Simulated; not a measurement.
A structure of (LiBr)11/(NaCl)7 rock salt (110) superlattice on LiBr off equilibrium:

```
CELL_PARAMETERS angstrom
      3.89616     0.00000     0.00000
      0.00000     5.51000     0.00000
      0.00000     0.00000    35.86481
ATOMIC_POSITIONS crystal
  Li 0.00000 0.00000 0.00000
  Br 0.00000 0.50000 0.00000
  Li 0.50000 0.50000 0.05432
  Br 0.50000 0.00000 0.05432
  Li 0.00000 0.00000 0.10863
  Br 0.00000 0.50000 0.10863
  Li 0.50000 0.50000 0.16295
  Br 0.50000 0.00000 0.16295
  Li 0.00000 0.00000 0.21727
  Br 0.00000 0.50000 0.21727
  Li 0.50000 0.50000 0.27159
  Br 0.50000 0.00000 0.27159
  Li 0.00000 0.00000 0.32590
  Br 0.00000 0.50000 0.32590
  Li 0.50000 0.50000 0.38022
  Br 0.50000 0.00000 0.38022
  Li 0.00000 0.00000 0.43454
  Br 0.00000 0.50000 0.43454
  Li 0.50000 0.50000 0.48886
  Br 0.50000 0.00000 0.48886
  Li 0.00000 0.00000 0.54317
  Br 0.00000 0.50000 0.54317
  Na 0.50000 0.50000 0.59908
  Cl 0.50000 0.00000 0.59908
  Na 0.00000 0.00000 0.65658
  Cl 0.00000 0.50000 0.65658
  Na 0.50000 0.50000 0.71408
  Cl 0.50000 0.00000 0.71408
  Na 0.00000 0.00000 0.77159
  Cl 0.00000 0.50000 0.77159
  Na 0.50000 0.50000 0.82909
  Cl 0.50000 0.00000 0.82909
  Na 0.00000 0.00000 0.88659
  Cl 0.00000 0.50000 0.88659
  Na 0.50000 0.50000 0.94409
  Cl 0.50000 0.00000 0.94409
```

The numbers are results of PBE (plane waves to 420 eV, PAW), not measurements. No spin–orbit coupling. Its k-point mesh 6×5×1, Fermi–Dirac width 0.01 eV.

Question: What forces act on the atoms (eV/Å, in the order given), and what is the pressure?

Answer: 
```json
[
 {"atom": "Li1", "Fx": "0.000", "Fy": "0.000", "Fz": "-0.179"},
 {"atom": "Br2", "Fx": "0.000", "Fy": "0.000", "Fz": "0.420"},
 {"atom": "Li3", "Fx": "0.000", "Fy": "0.000", "Fz": "-0.021"},
 {"atom": "Br4", "Fx": "0.000", "Fy": "0.000", "Fz": "-0.046"},
 {"atom": "Li5", "Fx": "0.000", "Fy": "0.000", "Fz": "0.002"},
 {"atom": "Br6", "Fx": "0.000", "Fy": "0.000", "Fz": "0.005"},
 {"atom": "Li7", "Fx": "0.000", "Fy": "0.000", "Fz": "-0.001"},
 {"atom": "Br8", "Fx": "0.000", "Fy": "0.000", "Fz": "-0.002"},
 {"atom": "Li9", "Fx": "0.000", "Fy": "0.000", "Fz": "0.000"},
 {"atom": "Br10", "Fx": "0.000", "Fy": "0.000", "Fz": "0.000"},
 {"atom": "Li11", "Fx": "0.000", "Fy": "0.000", "Fz": "0.000"},
 {"atom": "Br12", "Fx": "0.000", "Fy": "0.000", "Fz": "0.000"},
 {"atom": "Li13", "Fx": "0.000", "Fy": "0.000", "Fz": "0.000"},
 {"atom": "Br14", "Fx": "0.000", "Fy": "0.000", "Fz": "0.000"},
 {"atom": "Li15", "Fx": "0.000", "Fy": "0.000", "Fz": "0.001"},
 {"atom": "Br16", "Fx": "0.000", "Fy": "0.000", "Fz": "0.002"},
 {"atom": "Li17", "Fx": "0.000", "Fy": "0.000", "Fz": "-0.002"},
 {"atom": "Br18", "Fx": "0.000", "Fy": "0.000", "Fz": "-0.005"},
 {"atom": "Li19", "Fx": "0.000", "Fy": "0.000", "Fz": "0.021"},
 {"atom": "Br20", "Fx": "0.000", "Fy": "0.000", "Fz": "0.046"},
 {"atom": "Li21", "Fx": "0.000", "Fy": "0.000", "Fz": "0.179"},
 {"atom": "Br22", "Fx": "0.000", "Fy": "0.000", "Fz": "-0.420"},
 {"atom": "Na23", "Fx": "0.000", "Fy": "0.000", "Fz": "0.392"},
 {"atom": "Cl24", "Fx": "0.000", "Fy": "0.000", "Fz": "-0.243"},
 {"atom": "Na25", "Fx": "0.000", "Fy": "0.000", "Fz": "0.006"},
 {"atom": "Cl26", "Fx": "0.000", "Fy": "0.000", "Fz": "0.022"},
 {"atom": "Na27", "Fx": "0.000", "Fy": "0.000", "Fz": "-0.001"},
 {"atom": "Cl28", "Fx": "0.000", "Fy": "0.000", "Fz": "-0.002"},
 {"atom": "Na29", "Fx": "0.000", "Fy": "0.000", "Fz": "0.000"},
 {"atom": "Cl30", "Fx": "0.000", "Fy": "0.000", "Fz": "0.000"},
 {"atom": "Na31", "Fx": "0.000", "Fy": "0.000", "Fz": "0.001"},
 {"atom": "Cl32", "Fx": "0.000", "Fy": "0.000", "Fz": "0.002"},
 {"atom": "Na33", "Fx": "0.000", "Fy": "0.000", "Fz": "-0.006"},
 {"atom": "Cl34", "Fx": "0.000", "Fy": "0.000", "Fz": "-0.022"},
 {"atom": "Na35", "Fx": "0.000", "Fy": "0.000", "Fz": "-0.392"},
 {"atom": "Cl36", "Fx": "0.000", "Fy": "0.000", "Fz": "0.243"}
]
```

Pressure: 0.56 GPa.
